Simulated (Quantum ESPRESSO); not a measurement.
Quantum ESPRESSO run on TaP (I4_1md, 4 atoms in the cell): zone-centre phonon calculation.

Level of theory: LDA (PZ), GBRV 1.5 ultrasoft (LDA) pseudopotentials (plane waves; Quantum ESPRESSO 7.5).

```
CELL_PARAMETERS angstrom
      1.65751    -1.65751     5.68359
      1.65751     1.65751     5.68359
     -1.65751    -1.65751     5.68359
ATOMIC_POSITIONS crystal
  Ta 0.50000 0.24958 0.74958
  Ta 0.00000 0.99958 0.99958
  P  0.50000 0.66642 0.16642
  P  0.00000 0.41642 0.41642
```

Reference input (self-consistent single point, DFT, LDA (PZ), plane waves, GBRV 1.5 ultrasoft (LDA) pseudopotentials): ecutwfc = 40 Ry; ecutrho = 320 Ry; occupations = smearing; smearing = fd; degauss = 0.0073499 Ry; potentials = {Ta: ta_lda_v1.uspp.F.UPF, P: p_lda_v1.5.uspp.F.UPF}; K_POINTS = automatic 6 6 6 0 0 0; conv_thr = 1e-10 Ry; mixing_beta = 0.3. This run's input differs from it in these lines:

```diff
@@ -13,4 +13,4 @@
    ntyp = 2
-   ecutwfc = 40
-   ecutrho = 320
+   ecutwfc = 20
+   ecutrho = 160
    occupations = 'smearing'
```

Step 2 (ph.x):

```fortran
phonons at the zone centre
&inputph
   outdir = './work'
   tr2_ph = 1.0d-14
   fildyn = 'dyn.G'
/
0.0 0.0 0.0
```

Step 3 (dynmat.x):

```fortran
&input
   fildyn = 'dyn.G'
   asr = 'crystal'
/
```

Output, abridged:

Output of step 1:

```
     Self-consistent Calculation

     iteration #  1     ecut=    20.00 Ry     beta= 0.30

     Threshold (ethr) on eigenvalues was too large:
     Diagonalizing with lowered threshold

     negative rho (up, down):  1.850E-01 0.000E+00

     total energy              =    -315.11625321 Ry
     estimated scf accuracy    <       0.13987141 Ry

     iteration #  2     ecut=    20.00 Ry     beta= 0.30

     negative rho (up, down):  1.851E-01 0.000E+00

     total energy              =    -315.12500175 Ry
     estimated scf accuracy    <       0.02033953 Ry

     iteration #  3     ecut=    20.00 Ry     beta= 0.30

     negative rho (up, down):  1.853E-01 0.000E+00

     total energy              =    -315.12689317 Ry
     estimated scf accuracy    <       0.00461186 Ry

   [... 7 blocks of this kind left out ...]

     iteration # 11     ecut=    20.00 Ry     beta= 0.30

     negative rho (up, down):  1.853E-01 0.000E+00

     total energy              =    -315.12738842 Ry
     estimated scf accuracy    <          3.9E-10 Ry

     iteration # 12     ecut=    20.00 Ry     beta= 0.30

     negative rho (up, down):  1.853E-01 0.000E+00
     End of self-consistent calculation

     the Fermi energy is    15.8190 ev

!    total energy              =    -315.12738842 Ry
     estimated scf accuracy    <          4.9E-11 Ry
     smearing contrib. (-TS)   =      -0.00196317 Ry
     internal energy E=F+TS    =    -315.12542525 Ry

     convergence has been achieved in  12 iterations

     negative rho (up, down):  1.853E-01 0.000E+00

     Forces acting on atoms (cartesian axes, Ry/au):

     atom    1 type  1   force =    -0.00000000    0.00000000   -0.00032561
     atom    2 type  1   force =     0.00000000   -0.00000000   -0.00032561
     atom    3 type  2   force =     0.00000000    0.00000000    0.00032561
     atom    4 type  2   force =     0.00000000    0.00000000    0.00032561

     Total force =     0.000651     Total SCF correction =     0.000002

     negative rho (up, down):  1.853E-01 0.000E+00
          total   stress  (Ry/bohr**3)                   (kbar)     P=     -347.49
  -0.00235490   0.00000000  -0.00000000         -346.42        0.00       -0.00
   0.00000000  -0.00235490  -0.00000000            0.00     -346.42       -0.00
  -0.00000000  -0.00000000  -0.00237686           -0.00       -0.00     -349.65

   JOB DONE.
```

Output of step 2:

```
     Reading xml data from directory:

     ./work/pwscf.save/

     G-vector sticks info
     --------------------
     sticks:   dense  smooth     PW     G-vecs:    dense   smooth      PW
     Sum         893     443    185                14451     5071    1339

     negative rho (up, down):  1.853E-01 0.000E+00
     Reading collected, re-writing distributed wavefunctions in ./work/

     Number and degeneracy of irreps per q-point
       N         xq(1)         xq(2)         xq(3)   N irreps
       1   0.000000000   0.000000000   0.000000000       8
        1   1   1   1   2   2   2   2

     Calculation of q =    0.0000000   0.0000000   0.0000000

     phonons at the zone centre

     bravais-lattice index     =            7
     lattice parameter (alat)  =       6.2645  a.u.
   [... lines left out ...]

     Representation     1      1 modes -  To be done

     Representation     2      1 modes -  To be done

     Representation     3      1 modes -  To be done

     Representation     4      1 modes -  To be done

     Representation     5      2 modes -  To be done

     Representation     6      2 modes -  To be done

     Representation     7      2 modes -  To be done

     Representation     8      2 modes -  To be done

     Alpha used in Ewald sum =   1.5000

     negative rho (up, down):  1.853E-01 0.000E+00
     Representation #   1 mode #   1

     Self-consistent Calculation

      iter #   1   av.it.:   5.7
      thresh= 1.000E-02 alpha_mix =  0.700 |ddv_scf|^2 =  1.587E-07

      iter #   2   av.it.:  14.0
      thresh= 3.984E-05 alpha_mix =  0.700 |ddv_scf|^2 =  1.463E-08

   [... 4 blocks of this kind left out ...]

      iter #   7   av.it.:  14.3
      thresh= 1.052E-08 alpha_mix =  0.700 |ddv_scf|^2 =  6.599E-16
     End of self-consistent calculation

     Convergence has been achieved

     Representation #   2 mode #   2

     Self-consistent Calculation

      iter #   1   av.it.:   7.7
      thresh= 1.000E-02 alpha_mix =  0.700 |ddv_scf|^2 =  3.462E-06

      iter #   2   av.it.:  13.7
      thresh= 1.861E-04 alpha_mix =  0.700 |ddv_scf|^2 =  2.572E-07

   [... 5 blocks of this kind left out ...]

      iter #   8   av.it.:  14.3
      thresh= 1.212E-08 alpha_mix =  0.700 |ddv_scf|^2 =  9.484E-17

     End of self-consistent calculation

     Convergence has been achieved

   [... 5 blocks of this kind left out ...]

     Representation #   8 modes #  11  12

     Self-consistent Calculation

      iter #   1   av.it.:   8.0
      thresh= 1.000E-02 alpha_mix =  0.700 |ddv_scf|^2 =  1.330E-06

      iter #   2   av.it.:  15.6
   [... lines left out ...]

     freq (   1-   2) =         -7.6  [cm-1]   --> E    G_5 D_5    I+R
     freq (   3-   3) =         -4.6  [cm-1]   --> A_1  G_1 D_1    I+R
     freq (   4-   5) =        141.8  [cm-1]   --> E    G_5 D_5    I+R
     freq (   6-   6) =        181.4  [cm-1]   --> B_1  G_3 D_2    R
     freq (   7-   8) =        325.1  [cm-1]   --> E    G_5 D_5    I+R
     freq (   9-  10) =        358.8  [cm-1]   --> E    G_5 D_5    I+R
     freq (  11-  11) =        363.9  [cm-1]   --> A_1  G_1 D_1    I+R
     freq (  12-  12) =        399.7  [cm-1]   --> B_1  G_3 D_2    R
   JOB DONE.
```

Output of step 3:

```
     diagonalizing the dynamical matrix ...

 q =      0.00000000     0.00000000     0.00000000
 **************************************************************************
     freq (    1) =      -0.000000 [THz] =      -0.000006 [cm-1]
 ( -0.382987   0.000000    -0.321417   0.000000     0.003488  -0.000000   )
 ( -0.382987   0.000000    -0.321417   0.000000     0.003488  -0.000000   )
 ( -0.382987   0.000000    -0.321417   0.000000     0.003488  -0.000000   )
 ( -0.382987   0.000000    -0.321417   0.000000     0.003488  -0.000000   )
     freq (    2) =      -0.000000 [THz] =      -0.000002 [cm-1]
 (  0.018925   0.000000    -0.027963   0.000000    -0.498859   0.000000   )
 (  0.018925   0.000000    -0.027963   0.000000    -0.498859   0.000000   )
   [... lines left out ...]
 ( -0.000000   0.000000     0.000000   0.000000     0.696970   0.000000   )
     freq (   12) =      11.984027 [THz] =     399.744114 [cm-1]
 ( -0.000000   0.000000    -0.000000   0.000000    -0.006399   0.000000   )
 ( -0.000000   0.000000     0.000000   0.000000     0.006399   0.000000   )
 ( -0.000000   0.000000    -0.000000   0.000000    -0.707078   0.000000   )
 (  0.000000   0.000000    -0.000000   0.000000     0.707078   0.000000   )
 **************************************************************************
```

The run converged in 12 iterations. 

Summary of the result:
- Free energy E − TS: -4287.5265 eV
- Fermi level (on the code's own zero): 15.82 eV
- Pressure: -34.75 GPa (mostly an artefact of the low 20 Ry cutoff: the reference input at 40 Ry gives -6.89 GPa for the same cell)
- Largest force (vector length): 0.008 eV/Å
- Zone-centre frequencies (cm⁻¹; negative means imaginary): 0, 0, 0, 142, 142, 181, 325, 325, 359, 359, 364, 400

The starting cell comes from a database of computed structures (which also holds hypothetical and non-ambient phases and stackings), without a prior relaxation at this level. Its lattice was rescaled by up to half a per cent. Spin polarisation is off.
